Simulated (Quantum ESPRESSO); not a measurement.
Worked example: self-consistent single point of ZrCl₃ (P6_3/mcm, 8 atoms in the cell) in Quantum ESPRESSO.

Level of theory: LDA (PW92)+U, PseudoDojo standard norm-conserving (LDA) pseudopotentials (plane waves; Quantum ESPRESSO).

```yaml
crystal:
  lattice:
    - [6.53576, 0.00000, 0.00000]
    - [-3.26788, 5.66013, 0.00000]
    - [0.00000, 0.00000, 6.04864]
  atoms:
    - { symbol: Zr, position: [0.00000, 0.00000, 0.50000] }
    - { symbol: Zr, position: [0.00000, 0.00000, 0.00000] }
    - { symbol: Cl, position: [0.68589, 0.00000, 0.75000] }
    - { symbol: Cl, position: [0.31411, 0.00000, 0.25000] }
    - { symbol: Cl, position: [0.68589, 0.68589, 0.25000] }
    - { symbol: Cl, position: [0.31411, 0.31411, 0.75000] }
    - { symbol: Cl, position: [0.00000, 0.68589, 0.75000] }
    - { symbol: Cl, position: [0.00000, 0.31411, 0.25000] }
```

Reference input (self-consistent single point, DFT, LDA (PW92), plane waves, PseudoDojo standard norm-conserving (LDA) pseudopotentials): ecutwfc = 70 Ry; occupations = smearing; smearing = gaussian; degauss = 0.0073499 Ry; potentials = {Zr: Zr.upf, Cl: Cl.upf}; K_POINTS = automatic 5 5 5 0 0 0; conv_thr = 1e-10 Ry; mixing_beta = 0.4. This run's input differs from it in these lines:

```diff
@@ -38,2 +38,4 @@
    0.0000000000     0.0000000000     6.0486400000
+HUBBARD {ortho-atomic}
+U Zr-4d 6
```

Output (repeated stretches shortened):

```
     Self-consistent Calculation

     iteration #  1     ecut=    70.00 Ry     beta= 0.40

     =================== HUBBARD OCCUPATIONS ===================
     ------------------------ ATOM    1 ------------------------
     Tr[ns(  1)] =   2.21152
     eigenvalues:
       0.087  0.087  0.202  0.202  0.528
     ------------------------ ATOM    2 ------------------------
     Tr[ns(  2)] =   2.21152
     eigenvalues:
       0.087  0.087  0.202  0.202  0.528

     Number of occupied Hubbard levels =    4.4230

     Threshold (ethr) on eigenvalues was too large:
     Diagonalizing with lowered threshold

   [... lines left out ...]

     iteration #  2     ecut=    70.00 Ry     beta= 0.40

     total energy              =    -399.80870612 Ry
     estimated scf accuracy    <       0.05955363 Ry

     iteration #  3     ecut=    70.00 Ry     beta= 0.40

     total energy              =    -399.81605084 Ry
     estimated scf accuracy    <       0.00949369 Ry

   [... 8 blocks of this kind left out ...]

     iteration # 12     ecut=    70.00 Ry     beta= 0.40

     total energy              =    -399.81822978 Ry
     estimated scf accuracy    <          1.1E-10 Ry

     iteration # 13     ecut=    70.00 Ry     beta= 0.40
     End of self-consistent calculation

     =================== HUBBARD OCCUPATIONS ===================
     ------------------------ ATOM    1 ------------------------
     Tr[ns(  1)] =   2.49711
     eigenvalues:
       0.093  0.093  0.247  0.247  0.569
     ------------------------ ATOM    2 ------------------------
     Tr[ns(  2)] =   2.49711
     eigenvalues:
       0.093  0.093  0.247  0.247  0.569

     Number of occupied Hubbard levels =    4.9942

     the Fermi energy is     5.0016 ev

!    total energy              =    -399.81822978 Ry
     estimated scf accuracy    <          1.5E-11 Ry
     smearing contrib. (-TS)   =      -0.00000000 Ry
     internal energy E=F+TS    =    -399.81822978 Ry

     Hubbard energy            =       0.69304296 Ry

     convergence has been achieved in  13 iterations

   [... lines left out ...]

     Total force =     0.007485     Total SCF correction =     0.000013

          total   stress  (Ry/bohr**3)                   (kbar)     P=       -0.16
  -0.00003262   0.00000000   0.00000000           -4.80        0.00        0.00
   0.00000000  -0.00003262   0.00000000            0.00       -4.80        0.00
  -0.00000000  -0.00000000   0.00006191           -0.00       -0.00        9.11

   JOB DONE.
```

The run converged in 13 iterations. Against the reference run the pressure goes from -3.10 to -0.02 GPa, the largest force goes from 0.461 to 0.079 eV/Å and the apparent gap on the mesh goes from 0.426 to 1.257 eV. Neither is a true band gap: the 6_3 screw axis makes bands touch in pairs on the zone-boundary plane kz = 1/2, and the 66 electrons fill an odd number of bands, so without spin polarisation this cell has to be metallic. The 5×5×5 Γ-centred mesh has no points on that plane and misses the touching; the pressures and forces are from the same mesh and aren't checked against a denser one.

The starting cell comes from a database of computed structures (which also holds hypothetical and non-ambient phases and stackings), without a prior relaxation at this level. Spin polarisation is off. The U value is a test value, and with U on an open shell several self-consistent states can exist.

Cost on one core of a shared machine: roughly 3 min.
